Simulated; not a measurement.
A geometry from early in the relaxation of O on the 1x1 (111) surface of fcc Pt, one in a 2x1 cell, started at the site 'hollow Pt-Pt-Pt over Pt at depth 4.6 Å'.

```xyz
9
Lattice="5.6144 0.0000 0.0000 -1.4036 2.4311 0.0000 0.0000 0.0000 26.0000" Properties=species:S:1:pos:R:3 pbc="T T T"
Pt     0.0000     1.6207     9.5649
Pt     2.8072     1.6207     9.5649
Pt     1.4036     0.8104    11.8668
Pt     4.2108     0.8104    11.8668
Pt    -0.0106    -0.0061    14.2889
Pt     2.8062    -0.0006    14.0760
Pt    -0.1111     1.5566    16.4731
Pt     2.8663     1.6548    16.4188
O      1.4227     0.8214    17.6354
```

Slab: 9 atoms, 6.9 Å thick at the start under the adsorbate (thin: gaps and levels are the slab's own); k 6x12x1, smearing 0.1 eV, dipole-corrected; one frame; held to the start's symmetry, so lower structures may exist; no spin, no spin-orbit, no U, no dispersion correction.

Task: Which of the free atoms feel forces over three tenths of the largest in PBE, and what are they? Held atoms (counted from 1): 1, 2, 3, 4.

Result: 

| atom | Fx (eV/Å) | Fy | Fz |
|---|---|---|---|
| Pt7 | 1.26 | 0.73 | 1.10 |
| Pt8 | -1.40 | -0.81 | 0.44 |
| Pt5 | 0.14 | 0.08 | -1.45 |
| O9 | 0.09 | 0.05 | -0.51 |
